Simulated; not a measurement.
This input is the reference run, a 12-atom supercell of Ta in the bcc (W type) structure (space group Im-3m, No. 229) at its relaxed geometry, computed with r2SCAN, PAW, 500 eV (no spin-orbit coupling):

Input:
```yaml
crystal:
  lattice:
    - [-3.3048487392, 3.3048487392, 3.3048487392]
    - [3.3048487392, -3.3048487392, 3.3048487392]
    - [4.9572731088, 4.9572731088, -1.6524243696]
  atoms:
    - { symbol: Ta, position: [0, 0, 0] }
    - { symbol: Ta, position: [0, 0.5, 0] }
    - { symbol: Ta, position: [0.5, 0, 0] }
    - { symbol: Ta, position: [0.5, 0.5, 0] }
    - { symbol: Ta, position: [0.3333333333, 0.3333333333, 0.3333333333] }
    - { symbol: Ta, position: [0.1666666667, 0.1666666667, 0.6666666667] }
    - { symbol: Ta, position: [0.3333333333, 0.8333333333, 0.3333333333] }
    - { symbol: Ta, position: [0.1666666667, 0.6666666667, 0.6666666667] }
    - { symbol: Ta, position: [0.8333333333, 0.3333333333, 0.3333333333] }
    - { symbol: Ta, position: [0.6666666667, 0.1666666667, 0.6666666667] }
    - { symbol: Ta, position: [0.8333333333, 0.8333333333, 0.3333333333] }
    - { symbol: Ta, position: [0.6666666667, 0.6666666667, 0.6666666667] }
basis: { ecutwfc: 500, ecutrho_ratio: 4, xc_grid: 4, fft_grid_basis: typed }
kpoints: { mp_grid: { grid: [7, 7, 5] } }
hamiltonian:
  xc: r2scan
  dispersion: none
  pseudopotentials: { kind: paw }
scf: { occupations: { method: fermi_dirac, width: 0.05 }, convergence: { dr2_threshold: 0.0000000012 } }
output: { forces: true, stress: true }
checkpoint: { write: state.ck, write_every: 1000 }
```

Q: Write the input for this change: one H atom is added in an open site, starting 1.74 Å from the nearest host atom, atoms relaxed at fixed cell.

A: 
Input:
```yaml
crystal:
  lattice:
    - [-3.3048487392, 3.3048487392, 3.3048487392]
    - [3.3048487392, -3.3048487392, 3.3048487392]
    - [4.9572731088, 4.9572731088, -1.6524243696]
  atoms:
    - { symbol: Ta, position: [0, 0, 0] }
    - { symbol: Ta, position: [0, 0.5, 0] }
    - { symbol: Ta, position: [0.5, 0, 0] }
    - { symbol: Ta, position: [0.5, 0.5, 0] }
    - { symbol: Ta, position: [0.3333333333, 0.3333333333, 0.3333333333] }
    - { symbol: Ta, position: [0.1666666667, 0.1666666667, 0.6666666667] }
    - { symbol: Ta, position: [0.3333333333, 0.8333333333, 0.3333333333] }
    - { symbol: Ta, position: [0.1666666667, 0.6666666667, 0.6666666667] }
    - { symbol: Ta, position: [0.8333333333, 0.3333333333, 0.3333333333] }
    - { symbol: Ta, position: [0.6666666667, 0.1666666667, 0.6666666667] }
    - { symbol: Ta, position: [0.8333333333, 0.8333333333, 0.3333333333] }
    - { symbol: Ta, position: [0.6666666667, 0.6666666667, 0.6666666667] }
    - { symbol: H, position: [0, 0.25, 0.1666666667] }
basis: { ecutwfc: 500, ecutrho_ratio: 4, xc_grid: 4, fft_grid_basis: typed }
kpoints: { mp_grid: { grid: [7, 7, 5] } }
hamiltonian:
  xc: r2scan
  dispersion: none
  pseudopotentials: { kind: paw }
scf: { occupations: { method: fermi_dirac, width: 0.05 }, convergence: { dr2_threshold: 0.0000000013 } }
relax: { f_tol: 0.02, max_steps: 45 }
output: { forces: true, stress: true }
checkpoint: { write: state.ck, write_every: 1000 }
```
This is the input that was run; other choices of cell and start would serve too.

The cell is small, so the values are those of an ordered compound at a high defect concentration; dilute-limit values will differ. The starting cell with H has no symmetry beyond the identity (P1), so symmetry did not hold the H atom in place, and it moved off its starting point as the atoms relaxed. The final runs are not spin-polarised. The defect cell is not spin-polarised.
